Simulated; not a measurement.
AlP under load (space group I-4m2), r2SCAN with spin-orbit coupling, rigid bands. Condition of this run: uniaxial stress zz = -1 GPa (compression positive) (the target of the relaxation). Band gap 1.87 eV, N_c = 1.19e19 cm⁻³ and N_v = 3.35e19 cm⁻³ at 300 K, conductivity masses along y (a = (0.00, 2.73, 2.77) Å; b = (2.73, 0.00, 2.77) Å; c = (2.73, 2.73, 0.00) Å) of 0.390 mₑ (electrons) and 0.610 mₑ (holes). Take k_BT = 0.02585 eV.

Q: What built-in voltage has an abrupt junction with N_A = 1e17 and N_D = 1e17 cm⁻³, all dopants ionised?

A: V_bi = E_g/e − (k_BT/e) ln(N_c N_v/(N_A N_D)) = 1.87 − 0.02585 × 10.59 = 1.60 V, for the computed gap.

Q: What thermal injection velocity √(2k_BT/πm) limits a ballistic channel along the direction named?

A: 8.62e6 cm/s for electrons and 6.89e6 cm/s for holes, a ratio of √(m_h/m_e) = 1.25, for dilute carriers.

Q: Find the intrinsic carrier density and the intrinsic Fermi level.

A: n_i = √(N_c N_v) exp(−E_g/2k_BT) = 2.00e19 × exp(−36.17) = 3.9e3 cm⁻³. The level lies (k_BT/2) ln(N_v/N_c) = 13 meV from mid-gap (positive towards the conduction band). Each 0.1 eV added to the gap lowers n_i by a factor of 6.9.

Rigid bands with the computed gap; masses take one relaxation time for all states.
